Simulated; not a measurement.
Defect migration in zinc-blende ZnTe: Te vacancy, charge state +2. The step: one Te atom jumps into the vacancy from a nearby Te site (strongly reconstructed ends); the atom moves 4.47 Å along (0.00, -0.51, -0.51) of the unit cell; the moving atom starts with neighbours Zn at 2.59, 3 Zn at 2.68 Å and ends with Zn at 2.59, 2 Zn at 2.68, Zn at 2.70 Å. DFT values are from the program (plane-wave PAW, 420 eV unless said) in a cell of 64 host sites, spin-restricted, static, with no finite-size correction. The charge state is imposed; whether it is stable for some Fermi level was not computed. Forms of the defect that were not tried may lie lower. For the PBE band: the saddle point's order was not checked.

```csv
Level,Forward barrier (eV),Cost of the band or of the saddle's single point
"PBE, one k-point at (0.250, 0.250, 0.250), band relaxed",1.48,about 4 core-hours (a rough figure)
"PBE, a 2×2×2 k-point mesh shifted by half a step, same geometries",1.53,about 10 core-minutes (a rough figure)
"r2SCAN at 500 eV, one k-point at (0.250, 0.250, 0.250), same geometries",…,around 6 core-minutes (rough)
```

**Question.** Fill in the missing entries.

**Answer.** 
- r2SCAN at 500 eV, one k-point at (0.250, 0.250, 0.250), same geometries, Forward barrier (eV): 1.67

The program is a quantum-chemistry and plane-wave code.
